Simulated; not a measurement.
Base system: InN in the zinc blende structure (space group F-43m, No. 216; a = 4.987 Å).

Now apply this change: a fraction x = 0.5 of the In sites is given to Ga, ordered in a cell of 4 atoms (starting symmetry R3m) and fully relaxed.

The other end (x = 1) is GaN in the zinc blende structure (space group F-43m, No. 216): 11.38 Å³/atom, gap 1.70 eV; this end may not be an ambient phase.

Levels (PAW): PBEsol (420 eV, without spin-orbit coupling); HSE06 (420 eV, without spin-orbit coupling).

The geometry is relaxed with PBEsol.

| Property | Result |
|---|---|
| PBEsol band gap | 0.19 eV |

### Question
What does HSE06 give at this geometry for the band gap?

### Answer
The band gap increases by 1.07 eV (0.19 eV → 1.26 eV).

Single points use the geometry relaxed with PBEsol. Each cell is one ordered arrangement of few atoms, which overstates ordering effects compared with a random alloy. Whether these cells are dynamically stable was not tested. All final runs are without spin polarisation. This is not the structure that InN has at room temperature and ambient pressure. This is not the structure that GaN has at room temperature and ambient pressure. The zero or small gap of InGaN2 and InN can change with the level of theory.
